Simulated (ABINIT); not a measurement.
**How far to go with the plane-wave cutoff: HfB2 (P6mm, 3 atoms in the cell)**

```xyz
3
Lattice="1.5747 -2.7275 0.0000 1.5747 2.7275 0.0000 0.0000 0.0000 3.4904" Properties=species:S:1:pos:R:3 pbc="T T T"
Hf     0.0000     0.0000     0.0500
B      1.5747     0.9092     1.7452
B      1.5747    -0.9092     1.7452
```

Level of theory: PBE, PAW (JTH v2.0 PBE PAW) (plane waves; ABINIT).

Base settings: pseudos = [Hf.GGA_PBE-JTH.xml, B.GGA_PBE-JTH.xml]; ecut = 20 Ha; pawecutdg = 40 Ha; pawxcdev = 0; occopt = 7; tsmear = 0.1 eV; ngkpt = 4 4 4; nshiftk = 1; shiftk = 0 0 0; potentials = JTH v2.0 PBE PAW.

Moved along: pawecutdg.

The second cell is the first with its lattice scaled by 0.98.

The mesh stays at the base's, so the ladder's end is converged at best in this setting alone.

Only quantities that move along the ladder and can be compared are tabulated.

The count of work is k-points × plane waves × bands × iterations; it is no time. Core times come from one kind of shared machine, to one figure; runs under 30 s give none.

The starting cell has typed, rounded lattice constants, without a prior relaxation at this level. Its lattice was rescaled by up to half a per cent. One atom was moved a little off its site on purpose. Without a gap this mesh is coarse (it stands for a supercell whose shortest vector is 13 Å).

Steps (ecut): 7 Ha; 8 Ha; 9 Ha; 10 Ha; 11 Ha; 12 Ha; 14 Ha; 16 Ha; 18 Ha; 20 Ha; 22 Ha; 24 Ha; 27 Ha; 30 Ha; 35 Ha; 40 Ha; 48 Ha.

**Question.** What is the coarsest ecut that holds the pressure within 0.1 GPa of the last step, with all finer ones?

**Answer.** 27 Ha, at 0.32 of the last step's count of work; the step before is off by 0.21 GPa.

**Question.** What is the state of the free energy at the end of the ladder?

**Answer.** Still drifting one way, by 0.70 meV/atom over the last two steps, so the last step is no safe reference.

**Question.** What is the coarsest ecut that holds the forces within 0.005 eV/Å of the last step, with all finer ones?

**Answer.** 11 Ha, at 0.062 of the last step's count of work; the step before is off by 0.009 eV/Å.

| ecut | free energy less the last step's (meV/atom) | energy of the compressed cell less the first (meV/atom) | pressure (GPa) | largest difference of a force vector from the last step's (eV/Å) | count of work / last | core time / last (rough) |
|---|---|---|---|---|---|---|
| 7 Ha | 391.19 | 34.56 | -20.72 | 0.009 | 0.032 | – |
| 8 Ha | 186.36 | 27.73 | -11.91 | 0.012 | 0.039 | – |
| 9 Ha | 108.72 | 23.51 | -5.66 | 0.011 | 0.047 | – |
| 10 Ha | 75.67 | 28.65 | -2.39 | 0.009 | 0.055 | – |
| 11 Ha | 61.33 | 29.76 | -1.58 | 0.002 | 0.062 | – |
| 12 Ha | 49.96 | 29.01 | -1.70 | 0.004 | 0.072 | – |
| 14 Ha | 29.37 | 27.98 | -1.85 | 0.001 | 0.10 | – |
| 16 Ha | 15.55 | 28.13 | -1.22 | 0.001 | 0.12 | – |
| 18 Ha | 10.63 | 27.90 | -0.79 | 0.002 | 0.15 | – |
| 20 Ha | 8.50 | 27.72 | -0.84 | 0.002 | 0.17 | 0.4 |
| 22 Ha | 5.61 | 27.68 | -0.97 | 0.000 | 0.21 | – |
| 24 Ha | 3.05 | 27.68 | -0.82 | 0.000 | 0.27 | – |
| 27 Ha | 2.00 | 27.66 | -0.62 | 0.000 | 0.32 | – |
| 30 Ha | 1.70 | 27.67 | -0.66 | 0.001 | 0.37 | 0.3 |
| 35 Ha | 0.70 | 27.67 | -0.66 | 0.001 | 0.51 | – |
| 40 Ha | 0.34 | 27.66 | -0.61 | 0.000 | 0.62 | 0.5 |
| 48 Ha | 0.00 | 27.66 | -0.61 | 0.000 | 1.0 | 1 |

The energy difference between the two cells stays within 1 meV/atom of the last step's from 14 Ha on, the total only from 35 Ha on: much of the error is common to both cells and cancels.

At the lowest cutoff the pressure lies 20.1 GPa under the last step's, the usual sign of Pulay stress in an incomplete plane-wave basis.
